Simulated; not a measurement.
Cost and result by functional for the ionisation potential of the (111) surface of orthorhombic SrSnO3 in its 1x1 cell (cut with top plane 2 O + 2 Sn, bottom plane 2 O + 2 Sn), relaxed from an ideal cut (the real face may reconstruct), outermost plane spacing 0.14 Å in the ideal cut (one of several cuts of this face), with 2 Sn, 4 O a cell over the bulk's ratio (in the relaxation 18 O–Sr bonds formed; 12 O–Sr bonds broke; like top atoms buckled by 0.7 Å), in the program (plane waves, PAW). Single points on the PBE structure, on one kind of machine; costs are rough ratios of the slab run's core time (references not counted) to the cheapest single point. r2SCAN's cost holds its higher cutoff (500 against 420 eV). Differences are taken against r2SCAN for comparison alone: no measured value is at hand, so the table doesn't rank accuracy.

Set-up: 66 atoms, O40Sn14Sr12, 11.3 Å thick at the start; mesh 4x3x1; 0.025 eV smearing; dipole correction on; all atoms relaxed; held to the start's symmetry, so lower structures may exist; no spin (no spin-polarised run to compare, though such a face may carry moments), no spin-orbit, no U. The slab shows no gap over 0.04 eV on its mesh; the ionisation potential is counted from the bulk's valence band top in each functional, not from the slab's Fermi level, so it isn't the work function. These notes are the PBE run's.

```csv
functional,relative cost,ionisation potential (eV),less r2SCAN (eV)
LDA,1,6.48,0.17
RPBE,1,5.97,-0.35
PBEsol,1,6.18,-0.13
r2SCAN,2,6.31,0.00
PBE (the relaxed run's value),–,6.11,-0.20
```

The values span 0.52 eV, while the single points' costs differ by a factor of roughly 2. Differences are of unrounded values.

The program is a code for electronic structure.
